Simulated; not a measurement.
Functionals compared on Cl on the 1x1 (100) surface of rock-salt LiF (cut with top plane F + Li), one in a 2x2 cell, started at the site 'top Li', in the program (plane waves, PAW). The structure was relaxed with PBE; the other rows are single points on it, each with its references at the same level. Cutoff 420 eV (500 eV for r2SCAN). The points keep PBE's geometry, so the relaxation of a polaron and the settling of charge on one site are left out. HSE06 used the coarser mesh 3x3x1.

Host crystal: rock-salt LiF, with a band gap (PBE, scalar-relativistic without spin-orbit coupling).

Model: 33-atom slab, 6.1 Å thick at the start under the adsorbate (thin: gaps and levels are the slab's own), 4x4x1 mesh, Fermi-Dirac 0.01 eV, dipole correction, 16 atoms held, the rest relaxed; start symmetry kept, larger cells not searched; spin-polarised, ending with 1.0 μB a cell, one unpaired electron; orders that need a larger cell were not tried, no spin-orbit, no U, no dispersion correction. The slab shows no gap over 0.04 eV on its mesh. It is one chosen start, not shown to be the lowest state of the adsorbate. These notes are the PBE run's. r2SCAN: The program's check for a lower electronic state was not made. HSE06: The program's check for a lower electronic state was not made. HSE06 opens a gap of 2.1 eV on its mesh, while PBE, RPBE and r2SCAN leave levels partly filled at the Fermi level, so its row also reflects a different filling. Adsorption energies are against ½ Cl2(g). A negative adsorption energy means that the adsorbate is more stable on the surface than in its reference.

```json
[
 {"functional": "PBE", "adsorption energy (eV)": "1.40"},
 {"functional": "RPBE", "adsorption energy (eV)": "1.39"},
 {"functional": "r2SCAN", "adsorption energy (eV)": "1.44"},
 {"functional": "HSE06", "adsorption energy (eV)": "…"}
]
```

Question: What belongs in the gaps?

Answer: 
- HSE06, adsorption energy (eV): 1.30

The program is a first-principles code.
